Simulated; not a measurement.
The parent structure is Mg3Sb2 (space group P-3m1, No. 164; a = 4.567 Å, c = 7.247 Å).

The other end (x = 1) is Na3Sb2 (space group P-3m1, No. 164; a hypothetical phase, not in the database extracts checked): 32.48 Å³/atom, gap zero; this end may not be an ambient phase.

Level of theory: r2SCAN (plane waves to 500 eV, PAW, no SOC).

Na replaces a fraction x of Mg; each row is one arrangement (x, atoms in the cell, starting space group or random), fully relaxed.

One change was made to it. Results:

| quantity | base | after |
|---|---|---|
| band gap | 0.61 eV | zero |
| volume per atom | 26.18 Å³ | 27.60 Å³ |

What was done to the base?
A. x(Na) = 0.167, 10 atoms, P-3m1
B. x(Na) = 0.5, 10 atoms, P3m1
C. x(Na) = 0.5, 10 atoms, C2/m

A, x(Na) = 0.167, 10 atoms, P-3m1. For comparison, the volume per atom in the other runs: x(Na) = 0.5, 10 atoms, P3m1 gives 28.17 Å³; x(Na) = 0.167, 10 atoms, Pm gives 26.73 Å³; x(Na) = 0.5, 10 atoms, C2/m gives 29.37 Å³.

Each cell is one ordered arrangement of few atoms, which overstates ordering effects compared with a random alloy. Spin-orbit coupling, missing from the scalar runs, can matter with Sb. Stability against distortions was not tested. The final runs are not spin-polarised. An odd electron count without spin: NaMg5Sb4, Na3Sb2 and Na3Mg3Sb4. Na3Sb2 changed shape or symmetry markedly on relaxing and may have left the parent's structure type. Both cells at x(Na) = 0.5 also changed shape markedly on relaxing and may have left the parent's structure type.

The program is a first-principles code.
